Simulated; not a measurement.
Structure of amorphous Ge-Sb-Te (Ge₁₈Sb₁₈Te₄₅) (periodic cell):

```
CELL_PARAMETERS angstrom
     13.74461     0.26389     0.38135
      0.26389    13.99796     0.11260
      0.38135     0.11260    13.65241
ATOMIC_POSITIONS crystal
  Ge 0.97962 0.23057 0.19305
  Ge 0.24759 0.52191 0.95482
  Ge 0.32497 0.57906 0.36312
  Ge 0.21818 0.81581 0.30567
  Ge 0.85626 0.62273 0.29912
  Ge 0.66929 0.78848 0.81674
  Ge 0.12939 0.86556 0.80632
  Ge 0.49682 0.64462 0.08544
  Ge 0.22445 0.82476 0.10782
  Ge 0.23274 0.35591 0.52831
  Ge 0.85769 0.74508 0.66078
  Ge 0.49706 0.05467 0.01251
  Ge 0.45388 0.42965 0.92962
  Ge 0.10848 0.18687 0.36967
  Ge 0.70722 0.07044 0.16532
  Ge 0.08885 0.55867 0.72427
  Ge 0.65221 0.36612 0.34996
  Ge 0.02041 0.98249 0.57231
  Sb 0.04639 0.31534 0.92776
  Sb 0.93765 0.62445 0.06620
  Sb 0.94661 0.96127 0.19196
  Sb 0.26010 0.78265 0.52042
  Sb 0.77249 0.85579 0.03465
  Sb 0.67930 0.33462 0.70565
  Sb 0.61586 0.02484 0.65688
  Sb 0.70552 0.58697 0.87863
  Sb 0.22810 0.03970 0.12100
  Sb 0.38084 0.96472 0.38916
  Sb 0.66413 0.88895 0.23097
  Sb 0.06673 0.24096 0.66322
  Sb 0.31515 0.08877 0.93199
  Sb 0.93255 0.42216 0.49811
  Sb 0.50855 0.57304 0.62475
  Sb 0.46283 0.21999 0.51242
  Sb 0.79993 0.06748 0.98386
  Sb 0.65516 0.37458 0.13598
  Te 0.56592 0.82468 0.65809
  Te 0.08493 0.96037 0.34773
  Te 0.68410 0.25320 0.50992
  Te 0.27799 0.63577 0.12402
  Te 0.20249 0.39198 0.78401
  Te 0.84291 0.41565 0.31474
  Te 0.28994 0.29354 0.00673
  Te 0.63302 0.11858 0.86766
  Te 0.35872 0.38136 0.36426
  Te 0.45994 0.78218 0.44228
  Te 0.91540 0.35809 0.76560
  Te 0.21013 0.66464 0.82579
  Te 0.44296 0.13523 0.70738
  Te 0.72054 0.52961 0.65357
  Te 0.46724 0.38428 0.70046
  Te 0.56601 0.85675 0.97801
  Te 0.82623 0.91777 0.55871
  Te 0.25709 0.22348 0.20152
  Te 0.65701 0.37522 0.92184
  Te 0.03832 0.09785 0.04336
  Te 0.82880 0.13515 0.29425
  Te 0.83361 0.84432 0.34387
  Te 0.31718 0.86896 0.93175
  Te 0.24632 0.15318 0.51449
  Te 0.42456 0.92319 0.18733
  Te 0.54318 0.17896 0.16415
  Te 0.92805 0.62127 0.85659
  Te 0.82601 0.90145 0.78630
  Te 0.05405 0.78415 0.64259
  Te 0.70881 0.59866 0.10188
  Te 0.94471 0.18228 0.50966
  Te 0.56228 0.04955 0.42946
  Te 0.45746 0.45687 0.13721
  Te 0.69281 0.67441 0.40867
  Te 0.10857 0.39015 0.37664
  Te 0.02353 0.06051 0.76276
  Te 0.12536 0.63611 0.30285
  Te 0.54915 0.53118 0.40633
  Te 0.85855 0.29372 0.05501
  Te 0.28025 0.57911 0.56644
  Te 0.08119 0.46496 0.07060
  Te 0.03368 0.81814 0.04459
  Te 0.30106 0.88377 0.68984
  Te 0.96554 0.63071 0.46472
  Te 0.48236 0.62439 0.87967
```

The numbers are results of PBE, scalar-relativistic without spin-orbit coupling, PAW (unnamed code default set, large-core Te) (plane waves to 420 eV), not measurements. Neutral PBE cell, which sets pressure and energy (the geometry was relaxed at the zone centre alone): sampling: a 2×2×2 Γ-centred mesh; Fermi-Dirac width 0.05 eV; no spin polarisation.

It comes from a melt-quench run on a machine-learned potential (CHGNet), relaxed afterwards by DFT. The hot cell started wider than the set density and was brought back towards it in steps. It is the lowest in DFT energy of 4 quenches. It is a model cell: composition and starting density were chosen by hand, and all elements were melted together. No dispersion term was used. Its density started from a set value of 5.85 and ended at 5.85 g/cm³. The simulated quench (nominally 40 K/ps over its main leg) is rapid and tends to freeze in more defects than a deposited or slowly cooled glass has. Values belong to this one cell and scatter from quench to quench. The volume was held where the preparation left it and the shape relaxed.

**Question.** Give the pressure and the spacing of the highest filled and lowest empty levels.

**Answer.** 
```json
{
  "Pressure on a 2×2×2 Γ-centred mesh": "0.87 GPa",
  "Largest force and stress component on that mesh (the relaxation ran on the zone centre alone)": "0.43 eV/Å and 0.9 GPa",
  "Gap on a 2×2×2 Γ-centred mesh (PBE)": "0.11 eV",
  "Gap at the zone centre (PBE)": "0.34 eV",
  "Distance between the nearest levels spread over more than a fifth of the atoms or a third of the atoms of their main element (six at least) (PBE, zone centre)": "0.34 eV"
}
```

**Question.** At PBE and the zone centre, how localised are the states just below and above the Fermi level (participation number: the atoms over which a state spreads)?

**Answer.** The highest filled state is spread over 44.0 atoms' worth, largest on Sb27, with weights by element (charge in smoothed Voronoi cells) Te 0.65, Sb 0.19, Ge 0.15. The lowest empty state is spread over 29.4 atoms' worth, largest on Te52, with weights by element (charge in smoothed Voronoi cells) Te 0.62, Sb 0.20, Ge 0.18.

So small a spacing is near the smearing width and the bands' dispersion over the mesh, so it is a value of this cell and mesh.

Cut-offs for bonds: Ge-Ge 2.85 Å, Ge-Sb 3.11 Å, Ge-Te 3.18 Å, Sb-Sb 3.24 Å, Sb-Te 3.32 Å, Te-Te 3.31 Å.
